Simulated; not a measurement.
Output of an unnamed-code run (abridged):

```
WARN dft: RAYON_NUM_THREADS=1 ignored (pool sized by the plan → 1); use --threads N
Pseudopotentials: kind: paw
Pseudopotential: Fe, paw, valence charge 16
Pseudopotential: Se, paw, valence charge 16
Crystal: 4 atoms, lattice volume = 43.533 Å³
Basis set: ecut = 420 eV, 847 PW (Γ), exchange–correlation on 48×48×48 points (8 copies of the dense FFT grid, shifted against one another)
Bands: 46, of which v1, the nominal top of the filled ones, is band 32 counted from 1 (31 counted from 0)
Symmetry: 48 space group operations
Space group: Pm-3m (ITA 221), of the structure as read, at distance tolerance 3.5e-5 Å
Magnetic group: BNS 221.92 (UNI 1594), of the structure as read, at distance tolerance 3.5e-5 Å
k-points: 35 of 729
PAW frozen core: Fe, regenerated for the run's functional, and the local potential with it
PAW frozen core: Se, regenerated for the run's functional, and the local potential with it
Initial density: superposition of atomic densities (chi_scale 0.1, normalization cell, long waves kept (reshape's long-wave potential 0.00 eV rms))
Starting moments: Σ|m| = 12 μB on 3 of 4 sites
Initial wavefunctions: pseudopotential atomic-orbital guess
Eigensolver: davidson
Functional: x = pbesol(κ = 0.804, μ = 0.12345679012345678), c = pbesol(β = 0.046)
SCF iter   1: F=—  HF=-18766.865097 eV  |F-HF|=—  |Δ(HF+E_count)|=         —  Δρ=1.41e-1 (↑1.11e-1 ↓1.41e-1)  dr2=6.02e0  dr2_m=5.79e0  M=7.414 μB ∫|m|=7.509 μB  β_m=0.30  ethr=3.10e-3  ⟨swp⟩=6.6  Hψ=11410  notcnv=0  defer=6
Mixer restart at iter 1: flushing history
all-band conjugate gradients solve this SCF's bands
preconditioner: auto → Kerker (q_TF=auto, 2.909 Å⁻¹)
spin=Collinear: Kerker preconditioning applied to the charge; magnetization (m = ρ↑ − ρ↓) channel mixes plain (no charge-response kernel on spin).
SCF iter   2: F=—  HF=-18768.158672 eV  |F-HF|=—  |Δ(HF+E_count)|=    1.29e0  Δρ=1.05e-1 (↑8.02e-2 ↓1.05e-1)  dr2=4.12e0  dr2_m=3.04e0  M=7.345 μB ∫|m|=7.437 μB  β_m=0.65  ethr=3.10e-3  ⟨swp⟩=2.0  Hψ=4419  notcnv=0  defer=299
SCF iter   3: F=—  HF=-18769.608669 eV  |F-HF|=—  |Δ(HF+E_count)|=    1.45e0  Δρ=1.33e-2 (↑1.08e-2 ↓1.33e-2)  dr2=4.55e-1  dr2_m=1.10e-2  M=6.953 μB ∫|m|=7.069 μB  β_m=0.74  ethr=3.10e-3  ⟨swp⟩=3.0  Hψ=5522  notcnv=0  defer=298
SCF iter   4: F=—  HF=-18769.427940 eV  |F-HF|=—  |Δ(HF+E_count)|=   1.81e-1  Δρ=1.42e-2 (↑5.71e-3 ↓1.42e-2)  dr2=5.51e-2  dr2_m=2.11e-2  M=7.054 μB ∫|m|=7.161 μB  β_m=0.75  ethr=7.11e-4  ⟨swp⟩=3.2  Hψ=5472  notcnv=0  defer=297
SCF iter   5: F=—  HF=-18769.477643 eV  |F-HF|=—  |Δ(HF+E_count)|=   4.97e-2  Δρ=6.63e-3 (↑6.38e-3 ↓6.63e-3)  dr2=4.09e-3  dr2_m=1.57e-2  M=7.173 μB ∫|m|=7.278 μB  β_m=0.86  ethr=8.60e-5  ⟨swp⟩=2.0  Hψ=5662  notcnv=0  defer=297
SCF iter   6: F=—  HF=-18769.480266 eV  |F-HF|=—  |Δ(HF+E_count)|=   2.62e-3  Δρ=2.12e-3 (↑2.12e-3 ↓1.88e-3)  dr2=5.02e-3  dr2_m=6.52e-5  M=7.208 μB ∫|m|=7.313 μB  β_m=0.80  ethr=6.40e-6  ⟨swp⟩=2.0  Hψ=5563  notcnv=0  defer=297
SCF iter   7: F=—  HF=-18769.478120 eV  |F-HF|=—  |Δ(HF+E_count)|=   2.15e-3  Δρ=1.66e-3 (↑1.38e-3 ↓1.66e-3)  dr2=2.89e-3  dr2_m=3.40e-5  M=7.240 μB ∫|m|=7.346 μB  β_m=0.82  ethr=6.40e-6  ⟨swp⟩=2.0  Hψ=5838  notcnv=0  defer=297
SCF iter   8: F=—  HF=-18769.478324 eV  |F-HF|=—  |Δ(HF+E_count)|=   2.04e-4  Δρ=8.29e-4 (↑8.29e-4 ↓7.01e-4)  dr2=7.54e-4  dr2_m=4.47e-6  M=7.234 μB ∫|m|=7.340 μB  β_m=0.91  ethr=4.52e-6  ⟨swp⟩=1.4  Hψ=3633  notcnv=0  defer=297
SCF iter   9: F=—  HF=-18769.478253 eV  |F-HF|=—  |Δ(HF+E_count)|=   7.11e-5  Δρ=1.34e-4 (↑1.34e-4 ↓7.12e-5)  dr2=1.40e-5  dr2_m=6.20e-7  M=7.232 μB ∫|m|=7.338 μB  β_m=0.94  ethr=1.18e-6  ⟨swp⟩=2.0  Hψ=3809  notcnv=0  defer=297
SCF iter  10: F=—  HF=-18769.468019 eV  |F-HF|=—  |Δ(HF+E_count)|=         —  Δρ=8.16e-4 (↑8.16e-4 ↓5.90e-4)  dr2=2.04e-5  dr2_m=1.94e-4  M=7.251 μB ∫|m|=7.356 μB  β_m=0.94  ethr=2.18e-8  ⟨swp⟩=2.4  Hψ=4795  notcnv=0  defer=297
Mixer restart at iter 10: flushing history
iteration 10: the input's own smearing fills from here on; a Gaussian of 0.1 eV has filled iterations ahead of it
SCF iter  11: F=—  HF=-18769.468068 eV  |F-HF|=—  |Δ(HF+E_count)|=   4.91e-5  S|Δr|=    0.00e0  Δρ=4.68e-4 (↑1.81e-4 ↓4.68e-4)  dr2=3.18e-5  dr2_m=3.98e-5  M=7.258 μB ∫|m|=7.364 μB  β_m=0.97  ethr=2.18e-8  ⟨swp⟩=2.1  Hψ=5213  notcnv=0  defer=297
SCF iter  12: F=—  HF=-18769.468093 eV  |F-HF|=—  |Δ(HF+E_count)|=   2.55e-5  S|Δr|=    0.00e0  Δρ=4.35e-4 (↑4.35e-4 ↓1.30e-4)  dr2=8.05e-5  dr2_m=1.01e-5  M=7.261 μB ∫|m|=7.367 μB  β_m=0.88  ethr=2.18e-8  ⟨swp⟩=2.4  Hψ=5334  notcnv=0  defer=297
SCF iter  13: F=—  HF=-18769.468071 eV  |F-HF|=—  |Δ(HF+E_count)|=   2.20e-5  S|Δr|=    0.00e0  Δρ=3.12e-5 (↑1.88e-5 ↓3.12e-5)  dr2=8.33e-7  dr2_m=1.10e-7  M=7.264 μB ∫|m|=7.370 μB  β_m=0.94  ethr=2.18e-8  ⟨swp⟩=2.1  Hψ=5232  notcnv=0  defer=297
SCF iter  14: F=-18769.468071 eV  HF=-18769.468071 eV  |F-HF|=1.98e-8  |Δ(HF+E_count)|=   8.77e-8  S|Δr|=    0.00e0  Δρ=7.56e-6 (↑7.56e-6 ↓5.76e-6)  dr2=3.52e-8  dr2_m=2.97e-9  M=7.264 μB ∫|m|=7.371 μB  ethr=1.56e-10  ⟨swp⟩=9.2  Hψ=15847  notcnv=0
SCF 1 converged in 14 iterations: F = -18769.468071 eV  dr2 = 3.52e-8
Stability not checked (fill_not_monotonic)
SCF converged after 14 iterations
Magnetization: 7.2638 μB (35.6319 up, 28.3681 down)
Absolute magnetization: 7.3649 μB (∫|ρ↑−ρ↓|, with the PAW one-centre terms)
Spin contamination: 0.0718 ħ² per cell (⟨S²⟩ above its minimum at these occupations)
Per-site moments (μB) at R_I (Å): [(2.380083261380778, 1.0260825971467906), (2.3800832613807765, 1.0260825971467906), (2.3800832613807774, 1.0260825971467906), (0.05825665577654602, 1.0260825971467906)]
Free energy (F): -18769.468071 eV
Harris-Foulkes:  -18769.468071 eV  (|F-HF|=1.98e-8)
Internal energy: -18769.471495 eV  (E = F + TS)
E sigma→0 (E₀):  -18769.469213 eV
Entropy (-TS):   0.003424 eV (0.856 meV/atom)
Fermi energy:    21.700689 eV
Step filling:    the computed levels leave a gap of 0.0201 eV = 0.2 smearing widths
--- Per-component energies (eV) ---
  E_band       = -715.231350
  E_kinetic    = 1190.276826
  E_local      = -7444.565368  (includes V_loc(G=0)·N_el)
  E_nonlocal   = 80.904746
  E_hartree    = 3354.297794
  E_xc         = -460.196024
  E_vxc        = -559.905093  (∫ρ·V_xc dr)
  E_paw        = -5882.815710  (= ΣΔE_a)
  E_vpaw       = -690.520473  (= ΣTr[D̂ρ^β])
  E_aug_tail   = 0.002216  (compensation charges beyond the density's cutoff)
  E_ewald      = -9608.922030
  E_core_change = 1.546055  (= ΣΔE_core)
  E_smearing   = 0.003424  (= −TS)
  E_closure    = 0.000000  (closes the sum)
  Σ components = -18769.468071   (vs F -18769.468071, Δ=0.00e0)
--- Forces (eV/Å), atoms counted from 1 ---
  atom   1  Fe     0.00000000     0.00000000    -0.00000000
   [... zero for the other atoms too ...]
  max |Σ_I F_I| component: 1.93e-28 eV/Å
--- Stress (GPa, compression-positive) ---
       26.718533       0.000000       0.000000
       -0.000000      26.718533      -0.000000
       -0.000000       0.000000      26.718533
  P = ⅓ Tr σ = 26.7185 GPa (267.185 kbar)
  The stress holds the Pulay correction. Without it, at fixed plane waves, as pw.x and ABINIT print it: P = 26.6152 GPa
--- Band table (eV; the first three rows and the last of 70) ---
  k-point 0 ↑: bands = ["-66.4807", "-66.3882", "-66.3882", "-32.8224", "-32.8224", "-32.8224", "-32.6476", "-32.6476", "-32.6476", "-32.4714", "-32.4714", "-32.4714", "-28.3277", "-28.3277", "-28.3268", "-28.3268", "-28.3268", "4.1853", "15.0497", [...]
  k-point 1 ↑: bands = ["-66.4782", "-66.3906", "-66.3881", "-32.8166", "-32.8166", "-32.8138", "-32.6494", "-32.6494", "-32.6484", "-32.4817", "-32.4755", "-32.4755", "-28.3275", "-28.3275", "-28.3268", "-28.3265", "-28.3265", "4.2849", "14.8710", [...]
  k-point 2 ↑: bands = ["-66.4712", "-66.3976", "-66.3881", "-32.8009", "-32.8009", "-32.7894", "-32.6552", "-32.6552", "-32.6503", "-32.5104", "-32.4861", "-32.4861", "-28.3269", "-28.3268", "-28.3267", "-28.3258", "-28.3258", "4.5586", "13.6323", [...]
  k-point 34 ↓: bands = ["-63.6877", "-63.6847", "-63.6847", "-30.2024", "-30.1978", "-30.1978", "-30.1889", "-29.8813", "-29.8813", "-29.8793", "-29.7292", "-29.7292", "-28.3071", "-28.3071", "-28.3071", "-28.3045", "-28.3045", "6.1642", "14.4017", [...]
```

The structure:

```xyz
4
Lattice="3.5178 0.0000 0.0000 0.0000 3.5178 0.0000 0.0000 0.0000 3.5178" Properties=species:S:1:pos:R:3 pbc="T T T"
Fe     0.0000     1.7589     1.7589
Fe     1.7589     0.0000     1.7589
Fe     1.7589     1.7589     0.0000
Se     0.0000     0.0000     0.0000
```
Moments meant for the start (each program seeds them in its own way; μB, in the order of the atoms Fe Fe Fe Se): 4.0 4.0 4.0 0.0.

### Question
Reconstruct the input of this run.

### Answer
Other spellings and defaults could give the same log, and not every line can be read from it. The input that was run (DFT, PBEsol, plane waves, default PAW files made with PBE):

Unnamed-code input:
```yaml
# Fe3Se
crystal:
  lattice:
    - [3.517818, 0.000000, 0.000000]
    - [0.000000, 3.517818, 0.000000]
    - [0.000000, 0.000000, 3.517818]
  atoms:
    - { symbol: Fe, position: [0.000000, 0.500000, 0.500000], spin: 4.0 }
    - { symbol: Fe, position: [0.500000, 0.000000, 0.500000], spin: 4.0 }
    - { symbol: Fe, position: [0.500000, 0.500000, 0.000000], spin: 4.0 }
    - { symbol: Se, position: [0.000000, 0.000000, 0.000000] }
basis:
  ecutwfc: 420.0
kpoints:
  mp_grid: { grid: [9, 9, 9] }
hamiltonian:
  xc: pbesol
  pseudopotentials: { kind: paw }
magnetization:
  spin_polarized: true
scf:
  occupations: { method: cold, width: 0.1 }
output:
  forces: true
  eigenvalues: true
  stress: true
```

The starting cell comes from a database of computed structures (which also holds hypothetical and non-ambient phases and stackings), without a prior relaxation at this level. Its lattice was rescaled by a random factor within 2.5 % of one. The magnetic order is the one reached from the typed start; others were not searched systematically. With a pressure of about 27 GPa the cell is away from its equilibrium volume at this level. The unnamed code's pressure includes its estimate of the finite-basis (Pulay) stress.

The unnamed code is a program for electronic structure.
